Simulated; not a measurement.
```yaml
crystal:
  lattice:
    - [-0.00309, -5.95903, -4.65680]
    - [-5.16884, 2.98112, -4.66230]
    - [5.18177, 2.99216, -4.66959]
  atoms:
    - { symbol: Zn, position: [0.77606, 0.76913, 0.29350] }
    - { symbol: Zn, position: [0.77288, 0.28479, 0.76576] }
    - { symbol: Li, position: [0.28140, 0.76472, 0.76912] }
    - { symbol: Li, position: [0.28578, 0.29894, 0.28545] }
    - { symbol: Li, position: [0.28939, 0.30084, 0.77922] }
    - { symbol: Zn, position: [0.27612, 0.76366, 0.28705] }
    - { symbol: Li, position: [0.77319, 0.29023, 0.29266] }
    - { symbol: Zn, position: [0.77127, 0.75608, 0.75376] }
    - { symbol: Ti, position: [0.49595, 0.50036, 0.00985] }
    - { symbol: Nb, position: [0.49168, 0.00544, 0.50134] }
    - { symbol: Ti, position: [0.00437, 0.48651, 0.50047] }
    - { symbol: Nb, position: [0.00533, 0.99990, 0.99136] }
    - { symbol: Ti, position: [0.00074, 0.00847, 0.49515] }
    - { symbol: Nb, position: [0.00363, 0.49560, 0.99731] }
    - { symbol: Nb, position: [0.49768, 0.99908, 0.00392] }
    - { symbol: Ti, position: [0.49570, 0.49682, 0.50920] }
    - { symbol: O, position: [0.73220, 0.03470, 0.41773] }
    - { symbol: O, position: [0.73269, 0.54062, 0.91171] }
    - { symbol: O, position: [0.23823, 0.04420, 0.91332] }
    - { symbol: O, position: [0.23112, 0.53447, 0.41704] }
    - { symbol: O, position: [0.91418, 0.72881, 0.53180] }
    - { symbol: O, position: [0.91678, 0.23322, 0.03975] }
    - { symbol: O, position: [0.41166, 0.73745, 0.04691] }
    - { symbol: O, position: [0.41722, 0.23673, 0.54486] }
    - { symbol: O, position: [0.04744, 0.91331, 0.23035] }
    - { symbol: O, position: [0.03589, 0.41472, 0.73470] }
    - { symbol: O, position: [0.54529, 0.91013, 0.73705] }
    - { symbol: O, position: [0.53687, 0.41995, 0.22846] }
    - { symbol: O, position: [0.03605, 0.23361, 0.41948] }
    - { symbol: O, position: [0.03854, 0.73595, 0.91080] }
    - { symbol: O, position: [0.54888, 0.22980, 0.91295] }
    - { symbol: O, position: [0.53320, 0.73501, 0.41309] }
    - { symbol: O, position: [0.23331, 0.91795, 0.53494] }
    - { symbol: O, position: [0.23752, 0.41722, 0.03625] }
    - { symbol: O, position: [0.73422, 0.91058, 0.05256] }
    - { symbol: O, position: [0.73169, 0.41652, 0.53655] }
    - { symbol: O, position: [0.91072, 0.04111, 0.73453] }
    - { symbol: O, position: [0.91587, 0.54192, 0.23049] }
    - { symbol: O, position: [0.41612, 0.05007, 0.23492] }
    - { symbol: O, position: [0.41995, 0.53819, 0.73141] }
```

Computed with PBE (plane waves to 420 eV, PAW). No spin–orbit coupling; the runs are not spin-polarised; PBE gaps are too small against experiment. Its k-point mesh 3×3×3, Fermi–Dirac width 0.01 eV.

Give the composition and order of this alloy cell, and its volume, bond lengths and gap.

A 40-atom cell of (Li,Zn)(Nb,Ti)O3 started in the LiNbO3 type structure, site fractions Li 0.500, Zn 0.500, Nb 0.500, Ti 0.500, short-range order 0.00 in the first shell of the mixed sites (0 is random, a negative value favours unlike neighbours), space group P1 at the end.
* **volume per atom**: 10.79 Å³
* **O–Ti bonds**: 2.017 Å on average, from 1.768 to 2.253 (24)
* **Nb–O bonds**: 2.020 Å on average, from 1.847 to 2.213 (24)
* **Li–O bonds**: 2.151 Å on average, from 1.975 to 2.336 (22)
* **O–Zn bonds**: 2.094 Å on average, from 1.954 to 2.288 (18)
* **check of the structure type**: not passed: over a tenth of the atoms count other neighbours than the ideal type within 1.2 times their shortest bond (scaled by covalent radii), so no mixing enthalpy is given
* **PBE gap over the mesh and listed points off it**: 2.95 eV
